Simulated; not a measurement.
Start from Cs in the bcc (W type) structure (space group Im-3m, No. 229).

```
CELL_PARAMETERS angstrom
     -3.13730     3.13730     3.13730
      3.13730    -3.13730     3.13730
      3.13730     3.13730    -3.13730
ATOMIC_POSITIONS crystal
  Cs 0.00000 0.00000 0.00000
```

The other end (x = 1) is K in the bcc (W type) structure (space group Im-3m, No. 229): 76.71 Å³/atom, gap zero.

Method: r2SCAN/PAW, spin-orbit coupling left out, earlier PAW set.

Base values:

Volume per atom: 123.52 Å³
Band gap: zero

One thing is altered: a fraction x = 0.75 of the Cs sites is given to K, ordered in a cell of 4 atoms (starting symmetry Fm-3m) and fully relaxed.

Starting cell:

```xyz
4
Lattice="-5.6129 -5.6129 0.0000 -5.6129 0.0000 -5.6129 0.0000 -5.6129 -5.6129" Properties=species:S:1:pos:R:3 pbc="T T T"
K      0.0000     0.0000     0.0000
K     -2.8064    -2.8064    -2.8064
K     -5.6129    -5.6129    -5.6129
Cs    -8.4193    -8.4193    -8.4193
```

What does the calculation give for the volume per atom after the change?

The volume per atom decreases by 37.38 Å³ (123.52 Å³ → 86.14 Å³).

What happens to the band gap?

The band gap is still zero.

These are small ordered cells, not random alloys; other orderings at the same x differ. Stability against distortions was not tested. The final runs are not spin-polarised.
